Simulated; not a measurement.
This concerns the energy of the reaction between neutral defects in SiC (3C, zinc blende, F-43m). Reaction: cell B + 2 Si (diamond) → cell A + 2 C (graphite). Negative: the products are lower in energy.

Cell A: a supercell of 64 sites of SiC (3C, zinc blende, F-43m) with two times B on a C site (4 Si at 1.93 Å); the closest two of these centres are 7.5 Å apart; spin state with PBE: run without spin, k-point mesh 3×3×3.
```xyz
64
Lattice="8.6975 0.0000 0.0000 0.0000 8.6975 0.0000 0.0000 0.0000 8.6975" Properties=species:S:1:pos:R:3 pbc="T T T"
Si    -0.0039    -0.0079    -0.0079
C      1.0869     1.0718     1.0718
Si    -0.0251     2.1493     2.1493
B      1.0872     3.2616     3.2616
Si     2.1665     0.0039     2.1823
C      3.2769     1.0718     3.2618
Si     2.1665     2.1823     0.0039
C      3.2769     3.2618     1.0718
Si     0.0079     0.0039     4.3408
C      1.0875     1.0718     5.4513
Si     0.0079     2.1823     6.5192
C      1.0872     3.2616     7.6103
Si     2.1783    -0.0079     6.5311
C      3.2462     1.1025     7.6106
Si     2.1995     2.1493     4.3739
C      3.2769     3.2613     5.4513
Si     0.0079     4.3408     0.0039
C      1.0875     5.4513     1.0718
Si     0.0079     6.5192     2.1823
C      1.0872     7.6103     3.2616
Si     2.1995     4.3739     2.1493
C      3.2769     5.4513     3.2613
Si     2.1783     6.5311    -0.0079
C      3.2462     7.6106     1.1025
Si    -0.0251     4.3739     4.3739
C      1.0869     5.4513     5.4513
Si    -0.0039     6.5311     6.5311
C      1.0872     7.6103     7.6103
Si     2.1665     4.3408     6.5192
C      3.2462     5.4206     7.6101
Si     2.1665     6.5192     4.3408
C      3.2462     7.6101     5.4206
Si     4.3237     0.0251     0.0251
C      5.4357     1.1025     1.1025
Si     4.3448     2.1823     2.1823
C      5.4360     3.2616     3.2616
Si     6.5152    -0.0079     2.1704
C      7.5950     1.0718     3.2613
Si     6.5152     2.1704    -0.0079
C      7.5950     3.2613     1.0718
Si     4.3567    -0.0079     4.3527
C      5.4362     1.1025     5.4206
Si     4.3567     2.1704     6.5311
C      5.4360     3.2616     7.6103
Si     6.5483     0.0251     6.4980
C      7.6257     1.1025     7.6101
Si     6.5271     2.1823     4.3408
C      7.5950     3.2618     5.4513
Si     4.3567     4.3527    -0.0079
C      5.4362     5.4206     1.1025
Si     4.3567     6.5311     2.1704
C      5.4360     7.6103     3.2616
Si     6.5271     4.3408     2.1823
C      7.5950     5.4513     3.2618
Si     6.5483     6.4980     0.0251
C      7.6257     7.6101     1.1025
Si     4.3448     4.3408     4.3408
C      5.4357     5.4206     5.4206
Si     4.3237     6.4980     6.4980
B      5.4360     7.6103     7.6103
Si     6.5152     4.3527     6.5311
C      7.6257     5.4206     7.6106
Si     6.5152     6.5311     4.3527
C      7.6257     7.6106     5.4206
```

Cell B: a supercell of 64 sites of SiC (3C, zinc blende, F-43m) with two times B on a Si site (4 C at 1.75 Å); the closest two of these centres are 7.5 Å apart; spin state with PBE: run without spin, k-point mesh 3×3×3.
```yaml
crystal:
  lattice:
    - [8.69753, 0.00000, 0.00000]
    - [0.00000, 8.69753, 0.00000]
    - [0.00000, 0.00000, 8.69753]
  atoms:
    - { symbol: Si, position: [0.00000, 0.00000, 0.00000] }
    - { symbol: C, position: [0.12604, 0.12604, 0.12477] }
    - { symbol: Si, position: [0.00011, 0.24683, 0.25317] }
    - { symbol: C, position: [0.12604, 0.37523, 0.37396] }
    - { symbol: Si, position: [0.24683, 0.00011, 0.25317] }
    - { symbol: C, position: [0.37523, 0.12604, 0.37396] }
    - { symbol: Si, position: [0.25317, 0.25317, 0.99989] }
    - { symbol: C, position: [0.38359, 0.38359, 0.11641] }
    - { symbol: B, position: [0.00000, 0.00000, 0.50000] }
    - { symbol: C, position: [0.11641, 0.11641, 0.61641] }
    - { symbol: Si, position: [0.99989, 0.24683, 0.74683] }
    - { symbol: C, position: [0.12477, 0.37396, 0.87396] }
    - { symbol: Si, position: [0.24683, 0.99989, 0.74683] }
    - { symbol: C, position: [0.37396, 0.12477, 0.87396] }
    - { symbol: Si, position: [0.24683, 0.24683, 0.49989] }
    - { symbol: C, position: [0.37396, 0.37396, 0.62477] }
    - { symbol: Si, position: [0.00000, 0.50000, 0.00000] }
    - { symbol: C, position: [0.12477, 0.62604, 0.12604] }
    - { symbol: Si, position: [0.99989, 0.75317, 0.25317] }
    - { symbol: C, position: [0.11641, 0.88359, 0.38359] }
    - { symbol: Si, position: [0.25317, 0.50011, 0.24683] }
    - { symbol: C, position: [0.37396, 0.62604, 0.37523] }
    - { symbol: Si, position: [0.25317, 0.74683, 0.00011] }
    - { symbol: C, position: [0.37396, 0.87523, 0.12604] }
    - { symbol: Si, position: [0.00000, 0.50000, 0.50000] }
    - { symbol: C, position: [0.12604, 0.62477, 0.62604] }
    - { symbol: Si, position: [0.00011, 0.75317, 0.74683] }
    - { symbol: C, position: [0.12604, 0.87396, 0.87523] }
    - { symbol: Si, position: [0.25317, 0.49989, 0.75317] }
    - { symbol: C, position: [0.38359, 0.61641, 0.88359] }
    - { symbol: Si, position: [0.24683, 0.75317, 0.50011] }
    - { symbol: C, position: [0.37523, 0.87396, 0.62604] }
    - { symbol: Si, position: [0.50000, 0.00000, 0.00000] }
    - { symbol: C, position: [0.62604, 0.12477, 0.12604] }
    - { symbol: Si, position: [0.50011, 0.25317, 0.24683] }
    - { symbol: C, position: [0.62604, 0.37396, 0.37523] }
    - { symbol: Si, position: [0.75317, 0.99989, 0.25317] }
    - { symbol: C, position: [0.88359, 0.11641, 0.38359] }
    - { symbol: Si, position: [0.74683, 0.25317, 0.00011] }
    - { symbol: C, position: [0.87523, 0.37396, 0.12604] }
    - { symbol: Si, position: [0.50000, 0.00000, 0.50000] }
    - { symbol: C, position: [0.62477, 0.12604, 0.62604] }
    - { symbol: Si, position: [0.49989, 0.25317, 0.75317] }
    - { symbol: C, position: [0.61641, 0.38359, 0.88359] }
    - { symbol: Si, position: [0.75317, 0.00011, 0.74683] }
    - { symbol: C, position: [0.87396, 0.12604, 0.87523] }
    - { symbol: Si, position: [0.75317, 0.24683, 0.50011] }
    - { symbol: C, position: [0.87396, 0.37523, 0.62604] }
    - { symbol: B, position: [0.50000, 0.50000, 0.00000] }
    - { symbol: C, position: [0.61641, 0.61641, 0.11641] }
    - { symbol: Si, position: [0.49989, 0.74683, 0.24683] }
    - { symbol: C, position: [0.62477, 0.87396, 0.37396] }
    - { symbol: Si, position: [0.74683, 0.49989, 0.24683] }
    - { symbol: C, position: [0.87396, 0.62477, 0.37396] }
    - { symbol: Si, position: [0.74683, 0.74683, 0.99989] }
    - { symbol: C, position: [0.87396, 0.87396, 0.12477] }
    - { symbol: Si, position: [0.50000, 0.50000, 0.50000] }
    - { symbol: C, position: [0.62604, 0.62604, 0.62477] }
    - { symbol: Si, position: [0.50011, 0.74683, 0.75317] }
    - { symbol: C, position: [0.62604, 0.87523, 0.87396] }
    - { symbol: Si, position: [0.74683, 0.50011, 0.75317] }
    - { symbol: C, position: [0.87523, 0.62604, 0.87396] }
    - { symbol: Si, position: [0.75317, 0.75317, 0.49989] }
    - { symbol: C, position: [0.88359, 0.88359, 0.61641] }
```

Reference: C (graphite, P6₃/mmc), 4 atoms in the cell, k-point mesh 18×18×6 on the run's own vectors. Conventional cell: a = 2.4650 Å, b = 2.4650 Å, c = 6.7411 Å, α = 90.00°, β = 90.00°, γ = 120.00°.

Reference: Si (diamond, Fd-3m), 2 atoms in the cell, k-point mesh 10×10×10 on the run's own vectors. Conventional cell: a = 5.4210 Å, b = 5.4210 Å, c = 5.4210 Å, α = 90.00°, β = 90.00°, γ = 90.00°.

Computed with an electronic-structure code (plane waves, PAW), its PAW set soft_1, cutoff 420 eV, 500 eV for r2SCAN. The structures are at rest with PBE+D3(BJ), within the held lattices; other levels are single points on them. HSE06 runs on coarser k-point meshes, mended by the PBE difference between the two meshes. Some cells are metallic or hold partly filled levels, where a hybrid on a coarse mesh is less sure. Neutral cells; Fermi-Dirac smearing of at most 0.05 eV in the solids, energies taken to zero width. The lattices are those relaxed with PBE+D3(BJ), so at other levels the solids can be strained, which adds to the spread. Larger cells are relaxed from a start prepared with the learned potential CHGNet, on a coarser mesh till forces fall under 0.03 eV/Å, which some starts already meet. A dispersion term (D3(BJ), or D4 for r2SCAN) was computed beside these levels and is taken off wherever the name lacks it. Static lattices, no vibrational contributions. The structures are the rest points that the relaxations reached, not proven lowest. Values are for these cell sizes.

Q: What is the computed value (PBE)?

A: 0.02 eV, for cell B + 2 Si (diamond) → cell A + 2 C (graphite).

Q: List the value at the remaining levels and say how far they part.

A: 
| Level | value (eV) | less PBE |
|---|---|---|
| PBE+D3(BJ) | -0.66 | -0.68 |
| r2SCAN | -0.33 | -0.35 |
| HSE06 | -0.56 | -0.58 |

The levels shown span 0.68 eV, from PBE+D3(BJ) (-0.66) to PBE (0.02).

The program is a quantum-chemistry and plane-wave code.
